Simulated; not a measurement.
Reference: CsSnI$_{3}$ (Pm-3m), PBEsol with spin-orbit coupling, rigid bands (plane waves, PAW); axes and stresses refer to this cell.

```
CELL_PARAMETERS angstrom
      6.13481     0.00000     0.00000
      0.00000     6.13481     0.00000
      0.00000     0.00000     6.13481
ATOMIC_POSITIONS crystal
  Cs 0.50000 0.50000 0.50000
  Sn 0.00000 0.00000 0.00000
  I  0.50000 0.00000 0.00000
  I  0.00000 0.50000 0.00000
  I  0.00000 0.00000 0.50000
```

The electron conductivity mass is 0.24 mₑ and the band gap is 0.22 eV. The Seebeck coefficient, n-type 1e19 cm⁻³ is -201 μV/K.

### Question
Change: hydrostatic pressure 5 GPa. What happens to electron conductivity mass, band gap, Seebeck coefficient, n-type 1e19 cm⁻³?

### Answer
electron conductivity mass grows to 0.28 mₑ; band gap grows to 0.34 eV; Seebeck coefficient, n-type 1e19 cm⁻³ grows in size to -288 μV/K.

Masses are for dilute carriers at 300 K, harmonic means over directions unless an axis is named. Seebeck coefficients are for the stated density at 300 K, with one relaxation time for all states and whether or not that doping can be reached. Stresses and pressures are the targets of the relaxation.  The structure type is held under load, also where the real crystal would transform.

CsSnI3 (Pm-3m): a high-temperature phase held by its symmetry. PBEsol with spin-orbit coupling makes its gap far too small, and the growth of the gap under pressure points to inverted band edges at this level. With the normal band order, compressing the cubic cell first narrows the gap, so the trends here shouldn't be carried over to the real material.
